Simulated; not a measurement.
CdTe: thickness series

Base system: CdTe in the zinc blende structure (space group F-43m, No. 216).

```
CELL_PARAMETERS angstrom
      0.00000     3.27881     3.27881
      3.27881     0.00000     3.27881
      3.27881     3.27881     0.00000
ATOMIC_POSITIONS crystal
  Te 0.75000 0.75000 0.75000
  Cd 0.00000 0.00000 0.00000
```

Cartesian axes are those of the cell as printed.

Free-standing slabs (2 atom(s) a layer) normal to [110] with 15 Å of vacuum; in-plane cell held at bulk, atoms relaxed. The single layer starts flat and is kept flat by symmetry, so it may not be a minimum; its gap and bond length belong to that flat sheet.

Method: Kohn–Sham DFT with the r2SCAN functional, run with PAW and 500 eV plane waves, no spin-orbit coupling.

Notes on the quantities. layer's space group: with vacuum.

```json
[
 {"variant": "base", "gap character": "–", "layer's space group": "–", "band gap": "1.17 eV", "shortest interatomic distance": "2.840 Å"},
 {"variant": "1 layer", "gap character": "(withheld)", "layer's space group": "Pmm2 (No. 25)", "band gap": "1.79 eV", "shortest interatomic distance": "2.619 Å"},
 {"variant": "2 layers", "gap character": "direct at Γ", "layer's space group": "Pmn2_1 (No. 31)", "band gap": "2.38 eV", "shortest interatomic distance": "(withheld)"},
 {"variant": "3 layers", "gap character": "direct at Γ", "layer's space group": "Pmm2 (No. 25)", "band gap": "1.91 eV", "shortest interatomic distance": "2.775 Å"},
 {"variant": "4 layers", "gap character": "direct at Γ", "layer's space group": "Pmn2_1 (No. 31)", "band gap": "1.86 eV", "shortest interatomic distance": "2.783 Å"},
 {"variant": "5 layers", "gap character": "direct at Γ", "layer's space group": "Pmm2 (No. 25)", "band gap": "1.73 eV", "shortest interatomic distance": "2.774 Å"},
 {"variant": "6 layers", "gap character": "direct at Γ", "layer's space group": "Pmn2_1 (No. 31)", "band gap": "1.65 eV", "shortest interatomic distance": "2.779 Å"},
 {"variant": "7 layers", "gap character": "direct at Γ", "layer's space group": "Pmm2 (No. 25)", "band gap": "(withheld)", "shortest interatomic distance": "2.776 Å"}
]
```

Q: Some entries are withheld; estimate them.

A: 
- 1 layer, gap character: direct, away from Γ
- 2 layers, shortest interatomic distance: 2.760 Å
- 7 layers, band gap: 1.58 eV

With Te present, leaving out spin-orbit coupling can change the band edges. No phonon test of stability was made. k-point labels follow each cell's own Brillouin zone.
